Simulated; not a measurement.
# LiNbO$_{3}$ (space group R-3c, No. 167)

LiNbO3 is modelled in the trigonal space group R-3c, hexagonal axes (No. 167), Pearson symbol hR10. Conventional cell: a = 5.182 Å, b = 5.182 Å, c = 13.648 Å, α = 90.00°, β = 90.00°, γ = 120.00°. Li on 6a is coordinated by 3 O at 1.967 Å (trigonal planar). Nb on 6b is coordinated by 6 O at 1.980 Å (octahedral). O on 18e is coordinated by 1 Li at 1.967 Å and 2 Nb at 1.980 Å. (Neighbours: up to the widest gap in distance over summed covalent radii, below 1.35, at either atom; cation-cation and far metal-metal contacts left out.)
(The calculation used a cell of 10 atoms; values per cell refer to that cell.)

The values are results of PBEsol (PAW, no spin-orbit coupling), not measurements. Settings: 8×8×8 k-points, 0.05 eV Fermi–Dirac smearing.

The volume per atom is 10.58 Å³. The density is 4.64 g/cm³ and the band gap is 2.55 eV, indirect, Γ–S₀ (43 % along) → F. The lowest conduction-band minima above the VBM is F (1/2, 0, 1/2) 2.55 eV; Γ 2.60 eV and the total energy is -1277.261 eV/atom (σ→0; compares only within this code and set-up).

No phonon test of stability was made.
